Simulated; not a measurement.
Start of a relaxation of a bare Au wire along [110], 19 atoms a period:

```yaml
crystal:
  lattice:
    - [23.00000, 0.00000, 0.00000]
    - [0.00000, 19.50000, 0.00000]
    - [0.00000, 0.00000, 2.94156]
  atoms:
    - { symbol: Au, position: [0.24421, 0.50000, 0.00000] }
    - { symbol: Au, position: [0.30816, 0.39333, 0.50000] }
    - { symbol: Au, position: [0.30816, 0.60667, 0.50000] }
    - { symbol: Au, position: [0.37211, 0.28667, 0.00000] }
    - { symbol: Au, position: [0.37211, 0.50000, 0.00000] }
    - { symbol: Au, position: [0.37211, 0.71333, 0.00000] }
    - { symbol: Au, position: [0.43605, 0.39333, 0.50000] }
    - { symbol: Au, position: [0.43605, 0.60667, 0.50000] }
    - { symbol: Au, position: [0.50000, 0.28667, 0.00000] }
    - { symbol: Au, position: [0.50000, 0.50000, 0.00000] }
    - { symbol: Au, position: [0.50000, 0.71333, 0.00000] }
    - { symbol: Au, position: [0.56395, 0.39333, 0.50000] }
    - { symbol: Au, position: [0.56395, 0.60667, 0.50000] }
    - { symbol: Au, position: [0.62789, 0.28667, 0.00000] }
    - { symbol: Au, position: [0.62789, 0.50000, 0.00000] }
    - { symbol: Au, position: [0.62789, 0.71333, 0.00000] }
    - { symbol: Au, position: [0.69184, 0.39333, 0.50000] }
    - { symbol: Au, position: [0.69184, 0.60667, 0.50000] }
    - { symbol: Au, position: [0.75579, 0.50000, 0.00000] }
```

Computed with PBE (plane waves to 420 eV, PAW). Mesh 1×1×22. No spin polarisation. One-dimensional cell, images about 11 Å apart. An idealised model, cut from the bulk lattice. Values not marked SOC lack spin–orbit coupling. Fermi–Dirac width 0.05 eV. Atoms and the period are free.

### Question
What does it relax into, and how much energy is released?

### Answer
The free energy falls by 0.617 eV a period.

```yaml
crystal:
  lattice:
    - [23.00000, 0.00000, 0.00000]
    - [0.00000, 19.50000, 0.00000]
    - [0.00000, 0.00000, 2.80882]
  atoms:
    - { symbol: Au, position: [0.25474, 0.50000, 0.00000] }
    - { symbol: Au, position: [0.30410, 0.38637, 0.50000] }
    - { symbol: Au, position: [0.30410, 0.61363, 0.50000] }
    - { symbol: Au, position: [0.37347, 0.28749, 0.00000] }
    - { symbol: Au, position: [0.37645, 0.50000, 0.00000] }
    - { symbol: Au, position: [0.37347, 0.71251, 0.00000] }
    - { symbol: Au, position: [0.43739, 0.39043, 0.50000] }
    - { symbol: Au, position: [0.43739, 0.60957, 0.50000] }
    - { symbol: Au, position: [0.50000, 0.27883, 0.00000] }
    - { symbol: Au, position: [0.50000, 0.50000, 0.00000] }
    - { symbol: Au, position: [0.50000, 0.72117, 0.00000] }
    - { symbol: Au, position: [0.56261, 0.39043, 0.50000] }
    - { symbol: Au, position: [0.56261, 0.60957, 0.50000] }
    - { symbol: Au, position: [0.62653, 0.28749, 0.00000] }
    - { symbol: Au, position: [0.62355, 0.50000, 0.00000] }
    - { symbol: Au, position: [0.62653, 0.71251, 0.00000] }
    - { symbol: Au, position: [0.69590, 0.38637, 0.50000] }
    - { symbol: Au, position: [0.69590, 0.61363, 0.50000] }
    - { symbol: Au, position: [0.74526, 0.50000, 0.00000] }
```
